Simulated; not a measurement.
Results of r²SCAN (PAW) for SnSe (Cmcm, No. 63, 4 atoms in the cell; start COD 9008296; cell measured at 825 K).

Run with plane-wave cutoff 560 eV, 8×8×8 k mesh, Fermi–Dirac smearing 0.01 eV, scalar-relativistic PAW data made under PBE.

Cell (relaxed at this level):

```
CELL_PARAMETERS angstrom
      2.13596    -6.01143     0.00000
      2.13596     6.01143     0.00000
      0.00000     0.00000     4.26043
ATOMIC_POSITIONS crystal
  Sn 0.87149 0.12851 0.25000
  Sn 0.12851 0.87149 0.75000
  Se 0.64690 0.35310 0.25000
  Se 0.35310 0.64690 0.75000
```

Q: Give the computed band gap and direct gap at Γ.

A: 
band gap: 0.54 eV (on the SCF k mesh)
direct gap at Γ: 4.48 eV

Note: the relaxation could not lower the start's symmetry, so the cell can be a saddle point above a distorted one; the cell has widely spaced layers and the level no dispersion term, so their spacing and the moduli can rest on weak binding.

Spin–orbit coupling is not included.

Static lattice: no zero-point or thermal effects.
